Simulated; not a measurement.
KNbO3: element substitutions

The reference is KNbO3 (space group P4mm, No. 99; a = 3.9695 Å, c = 4.0668 Å).

Each row replaces one element on all its sites; cell and atoms are relaxed.

Level of theory: Kohn–Sham DFT with the PBEsol functional, run with PAW and 420 eV plane waves, no SOC.

```
variant  shortest interatomic distance     density
-------  -----------------------------  ----------
base                           1.860 Å  4.66 g/cm³
Nb → Re                     (withheld)  (withheld)
O → C                          2.124 Å  3.64 g/cm³
O → S                          2.408 Å  3.39 g/cm³
```

**Question.** Complete the table.

**Answer.** 
- Nb → Re, shortest interatomic distance: 1.940 Å
- Nb → Re, density: 7.77 g/cm³

Stability against distortions was not tested. As relaxed here, KNbC3 and KNbS3 are hypothetical phases, not in the database extracts checked. For KReO3 in this form, whether it has been made was not checked. No Hubbard U is applied, and correlation can decide whether such a compound is a metal. The final runs are not spin-polarised. KReO3 (to Pm-3m), KNbC3 (to Pm-3m) and KNbS3 (to Pm-3m) changed shape or symmetry markedly on relaxing and may have left the parent's structure type. KNbC3 and KNbS3 have a high density of states at the Fermi level and may be magnetic at this level. This is not the structure that KNbO3 has at room temperature and ambient pressure.
